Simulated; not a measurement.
Consider this model of amorphous Nb16O40Li2. The frame is taken from the quench, at a set temperature of 300 K (mean kinetic temperature of the stretch 320 K), run with the CHGNet potential and a short-range wall. O atoms were pushed apart under 1.9 Å during the dynamics, to hinder bonds among them. The volume is set by the preparation, not predicted. It is a model cell: composition and starting density were chosen by hand, and all elements were melted together. Formal charges leave 2 electrons over. Levels lie close to the Fermi energy in this frame, and no moments were tried. The stretch lasted under a few ps.

```
CELL_PARAMETERS angstrom
      9.40224     0.00000     0.00000
      0.00000     9.40224     0.00000
      0.00000     0.00000     9.40224
ATOMIC_POSITIONS crystal
  Nb 0.31669 0.79249 0.08436
  Nb 0.64866 0.93114 0.33911
  Nb 0.29388 0.56973 0.44424
  Nb 0.85096 0.07099 0.00488
  Nb 0.98377 0.33814 0.28146
  Nb 0.62328 0.08266 0.67591
  Nb 0.44264 0.81433 0.73790
  Nb 0.96785 0.00170 0.51977
  Nb 0.15481 0.47331 0.98268
  Nb 0.01400 0.79663 0.85674
  Nb 0.24273 0.24282 0.66508
  Nb 0.63293 0.46021 0.70872
  Nb 0.56491 0.36894 0.01176
  Nb 0.66454 0.57264 0.33775
  Nb 0.03491 0.70576 0.25954
  Nb 0.32197 0.15809 0.26446
  O  0.27244 0.81700 0.87544
  O  0.25219 0.71654 0.29113
  O  0.83351 0.78187 0.91448
  O  0.76298 0.96806 0.17689
  O  0.00875 0.50633 0.11566
  O  0.52158 0.92855 0.56247
  O  0.79040 0.41801 0.29802
  O  0.66573 0.19691 0.99814
  O  0.01720 0.99438 0.93516
  O  0.52020 0.06528 0.28545
  O  0.55271 0.75952 0.34107
  O  0.61213 0.52942 0.12020
  O  0.69306 0.56073 0.54752
  O  0.42577 0.27786 0.12137
  O  0.98414 0.84786 0.64835
  O  0.07531 0.58875 0.83878
  O  0.47122 0.48488 0.37916
  O  0.29241 0.16694 0.45824
  O  0.82762 0.71486 0.29955
  O  0.18010 0.30429 0.86548
  O  0.77203 0.99743 0.50750
  O  0.98008 0.19021 0.41248
  O  0.08731 0.75167 0.07243
  O  0.33540 0.70138 0.58759
  O  0.24659 0.42840 0.58153
  O  0.08706 0.11117 0.66136
  O  0.75992 0.43278 0.84683
  O  0.53212 0.96946 0.83331
  O  0.04134 0.88745 0.37345
  O  0.46295 0.42117 0.83711
  O  0.06764 0.53386 0.38425
  O  0.57314 0.67066 0.78076
  O  0.42351 0.16365 0.70692
  O  0.50999 0.82223 0.07241
  O  0.18454 0.30388 0.21789
  O  0.31345 0.57432 0.05335
  O  0.80251 0.07006 0.79498
  O  0.65241 0.26698 0.60864
  O  0.26207 0.98555 0.16309
  O  0.92767 0.22969 0.09725
  Li 0.67009 0.67971 0.98364
  Li 0.51776 0.03348 0.01314
```

These are PBE, scalar-relativistic without spin-orbit coupling (plane waves to 420 eV, PAW) values and carry that method's errors. Sampling: the zone centre alone; Fermi-Dirac width 0.02 eV; no spin polarisation. One k-point is coarse where levels lie close to the Fermi energy, as here: forces can move by some tenths of an eV/Å on a denser mesh.

**Question.** What static pressure (without the ions' kinetic part) does the frame have on this sampling and cutoff?

**Answer.** -4.21 GPa

**Question.** Give the DFT forces beside those of the CHGNet potential, and the mean absolute difference of the components.

**Answer.** 
| atom | Fx | Fy | Fz | Fx CHGNet | Fy CHGNet | Fz CHGNet |
|---|---|---|---|---|---|---|
| Nb1 | 1.33 | 0.21 | 0.36 | 1.04 | 0.10 | 0.23 |
| Nb2 | -0.21 | -0.45 | -0.56 | 0.27 | -0.42 | 0.08 |
| Nb3 | 0.72 | 0.49 | -0.03 | 0.79 | 0.17 | 0.00 |
| Nb4 | -0.96 | 1.01 | 0.39 | -1.11 | 0.48 | 0.20 |
| Nb5 | -0.46 | 0.30 | -1.27 | -0.41 | 0.33 | -1.08 |
| Nb6 | 0.51 | -0.58 | 0.80 | 0.44 | -0.76 | 0.42 |
| Nb7 | 0.51 | -1.22 | -0.68 | 0.43 | -0.66 | -0.44 |
| Nb8 | 2.99 | -0.32 | 0.99 | 3.22 | -0.38 | 1.11 |
| Nb9 | -0.22 | -0.21 | -1.35 | 0.05 | -0.67 | -1.25 |
| Nb10 | -1.22 | 0.03 | -0.71 | -0.42 | 0.01 | -0.96 |
| Nb11 | 0.44 | -1.19 | 1.66 | 0.47 | -1.11 | 1.62 |
| Nb12 | -0.25 | -0.54 | 0.59 | -0.73 | -0.64 | 0.47 |
| Nb13 | -0.90 | -0.33 | 0.07 | -0.73 | -0.11 | -0.68 |
| Nb14 | 0.41 | -0.37 | 0.14 | 0.04 | -0.10 | 0.15 |
| Nb15 | -1.43 | -0.19 | 0.90 | -1.31 | -0.19 | 1.00 |
| Nb16 | -0.10 | -0.73 | -0.51 | -0.33 | -0.85 | -0.65 |
| O17 | 0.87 | 0.25 | -0.49 | 0.52 | 0.11 | -0.39 |
| O18 | -0.10 | -0.58 | -0.16 | 0.26 | -0.24 | -0.04 |
| O19 | 0.91 | -0.25 | -0.23 | 0.07 | -0.23 | 0.05 |
| O20 | 0.85 | 0.48 | -0.86 | 0.68 | 0.26 | -0.81 |
| O21 | -0.04 | -0.41 | 0.97 | -0.48 | -0.27 | 0.95 |
| O22 | 0.52 | 0.27 | 1.47 | 0.31 | 0.07 | 0.89 |
| O23 | 0.55 | -0.13 | 0.72 | 0.65 | -0.39 | 0.37 |
| O24 | -0.34 | -0.01 | -0.05 | -0.05 | -0.39 | 0.03 |
| O25 | 1.22 | -0.91 | 0.14 | 1.40 | -0.45 | 0.17 |
| O26 | -0.39 | 0.31 | 0.36 | -0.54 | 0.65 | -0.02 |
| O27 | 0.61 | -0.30 | -0.18 | 0.13 | -0.64 | -0.19 |
| O28 | 0.47 | 0.02 | 0.12 | 0.50 | 0.40 | 0.41 |
| O29 | 0.36 | 0.20 | -1.31 | 0.50 | 0.54 | -1.45 |
| O30 | 0.46 | -0.07 | -0.11 | 0.26 | -0.04 | 0.09 |
| O31 | 0.49 | -0.48 | 1.93 | 0.29 | -0.65 | 1.60 |
| O32 | 0.41 | 0.46 | 0.55 | 0.17 | 0.40 | 0.10 |
| O33 | -1.37 | 0.94 | 0.49 | -1.05 | 0.63 | 0.26 |
| O34 | -0.11 | 0.03 | -0.69 | -0.15 | 0.08 | -0.28 |
| O35 | 0.14 | -0.95 | -0.01 | -0.06 | -0.52 | 0.01 |
| O36 | 0.38 | 0.77 | -0.40 | 0.31 | 0.35 | -0.50 |
| O37 | -2.16 | 0.42 | -0.44 | -2.36 | 0.34 | -0.27 |
| O38 | -0.24 | 0.60 | -0.61 | -0.20 | 0.54 | -0.43 |
| O39 | -0.38 | 1.08 | -0.08 | -0.30 | 0.98 | -0.45 |
| O40 | 0.03 | -0.19 | -0.27 | -0.18 | -0.12 | -0.51 |
| O41 | -0.22 | -0.85 | 0.06 | -0.29 | -0.32 | 0.04 |
| O42 | 0.79 | 0.48 | -0.95 | 0.37 | 0.39 | -0.72 |
| O43 | -0.87 | 0.41 | -0.19 | 0.00 | 0.20 | 0.36 |
| O44 | 0.23 | -0.29 | -0.36 | 0.11 | -0.37 | 0.09 |
| O45 | -0.16 | -0.17 | -0.35 | -0.01 | -0.07 | -0.52 |
| O46 | 1.73 | -0.54 | 0.03 | 0.89 | -0.35 | 0.19 |
| O47 | 0.75 | -0.06 | -0.27 | 0.44 | -0.31 | -0.14 |
| O48 | -1.04 | 0.99 | -0.26 | -0.74 | 0.78 | -0.08 |
| O49 | -1.55 | 0.61 | -0.13 | -1.24 | 0.61 | -0.02 |
| O50 | -1.93 | -0.17 | -0.26 | -1.04 | -0.03 | -0.12 |
| O51 | -0.71 | 0.05 | 0.12 | -0.68 | 0.34 | 0.03 |
| O52 | -0.40 | 0.00 | -0.57 | 0.04 | 0.22 | -0.10 |
| O53 | -1.91 | 0.23 | -0.65 | -1.32 | 0.09 | -0.46 |
| O54 | -0.06 | 1.02 | 0.45 | 0.15 | 1.14 | -0.06 |
| O55 | 0.88 | 0.61 | 0.27 | 0.49 | 0.46 | 0.27 |
| O56 | 0.10 | -0.46 | 0.81 | 0.38 | -0.02 | 0.85 |
| Li57 | -0.15 | 0.46 | -0.02 | -0.13 | 0.38 | -0.03 |
| Li58 | 0.24 | 0.18 | 0.63 | 0.21 | 0.23 | 0.59 |
(forces in eV/Å)
Mean absolute difference 0.227 eV/Å against an r.m.s. DFT component of 0.73 eV/Å.
